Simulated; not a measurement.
# silicon: the defect Si vacancy + N interstitial + N on the Si site

Level of theory: PBE, PAW (plane waves to 420 eV). Details: 64-site cell; 2×2×2 shifted k-points; start: the Si site; off centre in the vacancy; Si 2.37 Å away; finite-size errors of tenths of an eV; relaxed from one start, so a lower configuration may exist.

Neighbours after relaxation, in Å: of the emptied site: N 0.60, Si 2.03, Si 2.03, Si 2.03, N 2.97; of the N atom: Si 1.85, Si 1.85, Si 1.85, Si 3.41, Si 3.41, Si 3.41; of the N atom: Si 1.85, Si 1.85, Si 1.85, Si 3.42, Si 3.42, Si 3.42.

Formation energies E_f are those of the neutral cell. Chemical conditions: impurity bounded by its compound with the host (Δμ(Si) = 0.00 eV, Δμ(N) = -1.86 eV, bounded by beta Si3N4; only phases computed here count, gases as isolated molecules at 0 K). Reference phases: N: N2 molecule in a box, Si: silicon.

| charge | moment (μB) | point group | largest move off a lattice site (Å) | E_f, impurity bounded by its compound with the host (eV) |
|---|---|---|---|---|
| 0 | not spin-polarised | D3d | 0.60 | 4.67 |

Point groups are those of the whole cell at tolerances of 0.03 and 0.1 Å ("near" where only the looser one holds); none is given for unsettled states.
